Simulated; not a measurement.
Start from YP in the rock salt structure (space group Fm-3m, No. 225; a = 5.683 Å). Axes: x, y, z lie along the cube axes.

Computed with r2SCAN/PAW, without spin-orbit coupling.

Strains are applied to the cell and any free atomic positions relax; under biaxial strain the out-of-plane vector relaxes too.

One change was made to it. Results:

The energy rises by 3.6 meV/atom; the pressure (mean of the normal stresses, compression positive) is still 0.0 GPa; the shortest interatomic distance is still 2.842 Å; the band gap is still zero.

Question: What was done to the base?
A. biaxial strain −0.92 %, plane normal [001], relaxed out of plane
B. tensor shear ε_yz = −1.55 %
C. biaxial strain −1.83 %, plane normal [110], relaxed out of plane

Answer: B, tensor shear ε_yz = −1.55 %. For comparison, the pressure in the other runs: biaxial strain −1.83 %, plane normal [110], relaxed out of plane gives 2.5 GPa; biaxial strain −0.92 %, plane normal [001], relaxed out of plane gives 1.5 GPa.

Without a gap, meshes like the base's 14×14×14 leave anisotropic stresses uncertain by several tenths of a GPa, and small strain energies with them. Stability against distortions was not tested. All final runs are without spin polarisation. The zero or small gap of YP can change with the level of theory.
